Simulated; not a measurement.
System: NaNbO₃ (Pm-3m, No. 221, 5 atoms in the cell; start mp-3136; high-temperature phase). Method: PBE0 (PAW).

Numerical settings: plane-wave cutoff 460 eV, 6×6×6 k mesh, Fermi–Dirac smearing 0.01 eV, no spin polarisation, scalar-relativistic PAW data made under PBE.

Cell (relaxed with PBEsol):

```
NaNbO3
1.0
    3.94448     0.00000     0.00000
    0.00000     3.94448     0.00000
    0.00000     0.00000     3.94448
Na Nb O
1 1 3
Direct
  0.00000   0.00000   0.00000
  0.50000   0.50000   0.50000
  0.50000   0.50000   0.00000
  0.00000   0.50000   0.50000
  0.50000   0.00000   0.50000
```

Question: What does this level give for the band gap and smallest direct gap on the k points sampled?

Answer: 
* **band gap**: 3.73 eV (on the SCF k mesh)
* **smallest direct gap on the k points sampled**: 4.55 eV

Note: held by symmetry at 0 K, a high-temperature phase can be a saddle point; cell and atoms aren't relaxed at this level (pressure -1.9 GPa).

Spin–orbit coupling is not included.

Static lattice: no zero-point or thermal effects.

The result took very roughly 80 core-seconds.

A start named mp-… is a Materials Project structure, which need not be a measured phase.
